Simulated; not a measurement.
Structure of amorphous Bi₈In₁₆O₃₆ (periodic cell): The frame is taken from the quench, at a set temperature of 300 K (mean kinetic temperature of the stretch 327 K), run with the CHGNet potential and a short-range wall. O atoms were pushed apart under 1.9 Å during the dynamics, to hinder bonds among them. The volume is set by the preparation, not predicted. It is a model cell: composition and starting density were chosen by hand, and all elements were melted together. The stretch lasted under a few ps.

```
CELL_PARAMETERS angstrom
      9.62342     0.00000     0.00000
      0.00000     9.62342     0.00000
      0.00000     0.00000     9.62342
ATOMIC_POSITIONS crystal
  Bi 0.92793 0.38872 0.69027
  Bi 0.03046 0.90685 0.55322
  Bi 0.71296 0.98347 0.73719
  Bi 0.26620 0.45718 0.73764
  Bi 0.38326 0.18703 0.08928
  Bi 0.57543 0.82526 0.06842
  Bi 0.19196 0.24252 0.40115
  Bi 0.04421 0.35074 0.05548
  In 0.26940 0.78240 0.84131
  In 0.73093 0.52754 0.13460
  In 0.25511 0.87845 0.22113
  In 0.69516 0.26006 0.92661
  In 0.33715 0.54657 0.12518
  In 0.60207 0.99221 0.39195
  In 0.03800 0.54222 0.33651
  In 0.64035 0.58233 0.78728
  In 0.79514 0.25668 0.33338
  In 0.56986 0.32078 0.56583
  In 0.73996 0.67975 0.45732
  In 0.93002 0.70761 0.91622
  In 0.06290 0.03663 0.89663
  In 0.92233 0.89207 0.22319
  In 0.32232 0.05515 0.63780
  In 0.41174 0.69568 0.50338
  O  0.26260 0.83786 0.60140
  O  0.77379 0.88957 0.53491
  O  0.64869 0.79462 0.84822
  O  0.34429 0.76918 0.05150
  O  0.82008 0.51706 0.91958
  O  0.10068 0.10735 0.63461
  O  0.54483 0.58852 0.05775
  O  0.41204 0.63207 0.75677
  O  0.57896 0.54122 0.55182
  O  0.56511 0.76809 0.35399
  O  0.35560 0.26542 0.58322
  O  0.10786 0.44331 0.52152
  O  0.10522 0.54906 0.14117
  O  0.89192 0.18825 0.85273
  O  0.42025 0.01067 0.23968
  O  0.31866 0.34912 0.24241
  O  0.16076 0.14000 0.07838
  O  0.29162 0.67608 0.31351
  O  0.79505 0.30404 0.10696
  O  0.57843 0.22741 0.37404
  O  0.28988 0.38604 0.95879
  O  0.52207 0.01874 0.61277
  O  0.05670 0.86953 0.04953
  O  0.57437 0.36024 0.78591
  O  0.83038 0.59882 0.65502
  O  0.78567 0.49249 0.34070
  O  0.77737 0.04230 0.25949
  O  0.12348 0.62616 0.82185
  O  0.59936 0.06822 0.94179
  O  0.00503 0.31787 0.28608
  O  0.95788 0.73213 0.37791
  O  0.10056 0.98679 0.33768
  O  0.79380 0.26784 0.56093
  O  0.27756 0.99911 0.85563
  O  0.80518 0.72943 0.10663
  O  0.95196 0.88792 0.77990
```

These are PBE, scalar-relativistic without spin-orbit coupling (plane waves to 420 eV, PAW) values and carry that method's errors. Sampling: the zone centre alone; Fermi-Dirac width 0.02 eV; no spin polarisation.

Task: What static pressure (without the ions' kinetic part) does the frame have on this sampling and cutoff?

Result: 3.17 GPa

Task: Give the forces on the atoms.

Result: 
| atom | Fx | Fy | Fz |
|---|---|---|---|
| Bi1 | 0.07 | 0.19 | -0.62 |
| Bi2 | -0.28 | -0.85 | -0.13 |
| Bi3 | 0.10 | 0.37 | 0.81 |
| Bi4 | 0.51 | -0.27 | 1.20 |
| Bi5 | -0.05 | 0.11 | -0.67 |
| Bi6 | 0.38 | 0.85 | -0.33 |
| Bi7 | -0.13 | 0.04 | 0.37 |
| Bi8 | -0.12 | -1.00 | -0.48 |
| In9 | 0.35 | 0.46 | -0.14 |
| In10 | 0.89 | -1.28 | 0.28 |
| In11 | -1.50 | -0.66 | -0.04 |
| In12 | 0.60 | -1.32 | 0.37 |
| In13 | -0.68 | 0.07 | 0.35 |
| In14 | -0.16 | 0.65 | 0.15 |
| In15 | -0.26 | 0.12 | 1.70 |
| In16 | -0.61 | -0.44 | -0.77 |
| In17 | -0.31 | 0.04 | -0.61 |
| In18 | -0.11 | -0.10 | -0.04 |
| In19 | 1.19 | -0.94 | 0.77 |
| In20 | 0.97 | 0.65 | -0.38 |
| In21 | -0.22 | 0.95 | 0.07 |
| In22 | 0.47 | -0.28 | -0.23 |
| In23 | -1.35 | 0.15 | 1.90 |
| In24 | -0.21 | -0.30 | -0.36 |
| O25 | 0.39 | -0.32 | -0.29 |
| O26 | -0.41 | 0.14 | -0.79 |
| O27 | -0.03 | -0.43 | 0.08 |
| O28 | 0.07 | -0.10 | -0.60 |
| O29 | -0.21 | -0.37 | 0.03 |
| O30 | 0.52 | 0.31 | -0.17 |
| O31 | -0.24 | -0.30 | -0.27 |
| O32 | -0.11 | 0.01 | -0.41 |
| O33 | -1.25 | 1.04 | -0.19 |
| O34 | 0.13 | 0.79 | 0.24 |
| O35 | -0.06 | 0.53 | 0.14 |
| O36 | 0.00 | -0.38 | -0.47 |
| O37 | 0.32 | 0.35 | -1.43 |
| O38 | 0.60 | 0.17 | -0.04 |
| O39 | 0.27 | 0.23 | 0.24 |
| O40 | 0.13 | 0.27 | 0.01 |
| O41 | 0.04 | 0.46 | 0.09 |
| O42 | -0.25 | -0.30 | 0.89 |
| O43 | -0.44 | 1.18 | 1.03 |
| O44 | 0.55 | -0.87 | -0.47 |
| O45 | -0.16 | 0.62 | -0.20 |
| O46 | 1.47 | -0.56 | -1.29 |
| O47 | -0.14 | -0.36 | 0.13 |
| O48 | 0.13 | 0.89 | -0.15 |
| O49 | -0.05 | -0.36 | 0.05 |
| O50 | 0.38 | 0.32 | -0.39 |
| O51 | -0.33 | -0.22 | 0.35 |
| O52 | -0.54 | -0.23 | 0.22 |
| O53 | -0.37 | -0.27 | 0.26 |
| O54 | 0.26 | -0.21 | -0.21 |
| O55 | -0.69 | 0.55 | 0.04 |
| O56 | 0.15 | -0.27 | -0.16 |
| O57 | 0.22 | 0.13 | 0.25 |
| O58 | 0.28 | -0.04 | -0.55 |
| O59 | 0.03 | 1.14 | 0.12 |
| O60 | -0.21 | -0.76 | 0.74 |
(forces in eV/Å)
